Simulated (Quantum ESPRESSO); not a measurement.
Quick settings and what they miss: Se (P3_121, 3 atoms in the cell)

Self-consistent single point.

```
Se
1.0
    4.57960     0.00000     0.00000
   -2.28980     3.96605     0.00000
    0.00000     0.00000     5.06145
Se
3
Direct
  0.21789   0.00000   0.33333
  0.00000   0.21789   0.66667
  0.78211   0.78211   0.00000
```

Level of theory: PBE, SSSP 1.1.2 efficiency (PBE) pseudopotentials (plane waves; Quantum ESPRESSO).

Base settings: ecutwfc = 40 Ry; ecutrho = 320 Ry; occupations = fixed; potentials = {Se: Se_pbe_v1.uspp.F.UPF}; K_POINTS = automatic 7 7 5 0 0 0; nbnd = 15; conv_thr = 1e-09 Ry; mixing_beta = 0.3.

Tight run (finer mesh or higher cutoff; not a proven limit): ecutwfc: 40 Ry → 56 Ry; ecutrho: 320 Ry → 448 Ry; conv_thr: 1e-09 Ry → 7.3e-11 Ry; K_POINTS: automatic 7 7 5 0 0 0 → automatic 10 10 7 0 0 0. It gave top of the valence band (on the code's own zero) 3.42 eV; gap on the k-point mesh 1.30 eV; pressure -0.92 GPa; largest force (vector length) 0.200 eV/Å.

Quick runs, as changes from the base:
- A: the base itself
- B: ecutwfc: 40 Ry → 32 Ry; ecutrho: 320 Ry → 160 Ry; pseudopotentials: {Se: Se_pbe_v1.uspp.F.UPF} → {Se: se_lda_v1.uspp.F.UPF}; K_POINTS: automatic 7 7 5 0 0 0 → automatic 2 2 2 1 1 1 [LDA (PZ)]
- C: ecutwfc: 40 Ry → 28 Ry; ecutrho: 320 Ry → 224 Ry; K_POINTS: automatic 7 7 5 0 0 0 → automatic 4 4 4 1 1 1
- D: ecutwfc: 40 Ry → 24 Ry; ecutrho: 320 Ry → 192 Ry; occupations: fixed → smearing; nbnd: 15 → default; K_POINTS: automatic 7 7 5 0 0 0 → automatic 1 1 1 1 1 1; smearing: default → fd; degauss: default → 0.0147 Ry
- E: ecutwfc: 40 Ry → 28 Ry; ecutrho: 320 Ry → 224 Ry; conv_thr: 1e-09 Ry → 7.3e-05 Ry; K_POINTS: automatic 7 7 5 0 0 0 → automatic 8 8 8 0 0 0
- F: ecutwfc: 40 Ry → 32 Ry; ecutrho: 320 Ry → 256 Ry; occupations: fixed → smearing; nbnd: 15 → default; conv_thr: 1e-09 Ry → 7.3e-06 Ry; K_POINTS: automatic 7 7 5 0 0 0 → automatic 6 6 6 0 0 0; smearing: default → fd; degauss: default → 0.0099958 Ry

Energies are extrapolated to zero smearing width, which holds to low order in the width alone (under cold and Methfessel-Paxton smearing the free energy itself is taken).

Dashes: energy of B, another energy zero; gap of D, left out as unsure on this mesh or at this smearing.

Gaps are read on each run's own mesh, which may miss the band edges. The tight run's mesh misses them too: it has no points at half a reciprocal vector along c, while those of E and F do and find smaller gaps. The negative differences of E and F are thus mainly the tight mesh's miss, not theirs.

† marks runs with another functional, U, potentials or spin treatment: their distance from the tight run is not a convergence error alone.

The count of work is k-points × plane waves × bands × iterations; it is no time. 

The starting cell comes from a database of computed structures (which also holds hypothetical and non-ambient phases and stackings), without a prior relaxation at this level. Its lattice was rescaled by a random factor within 2.5 % of one.

```
run  energy less tight (meV/atom)  pressure less tight (GPa)  largest miss in a force vector (eV/Å)  gap on the mesh less tight (eV)  count of work / tight
---  ----------------------------  -------------------------  -------------------------------------  -------------------------------  ---------------------
A                             0.9                      -0.02                                  0.000                            0.150                   0.22
B†                              –                      -3.41                                  0.367                            0.640                  0.014
C                             4.5                       0.02                                  0.004                            0.300                  0.079
D                           159.7                       0.34                                  2.507                                –                 0.0030
E                             5.0                      -0.08                                  0.014                           -0.144                   0.12
F                             4.5                      -0.05                                  0.010                           -0.246                  0.080
```

Among the runs at the tight run's level, the energy misses run from 0.9 to 159.7 meV/atom.
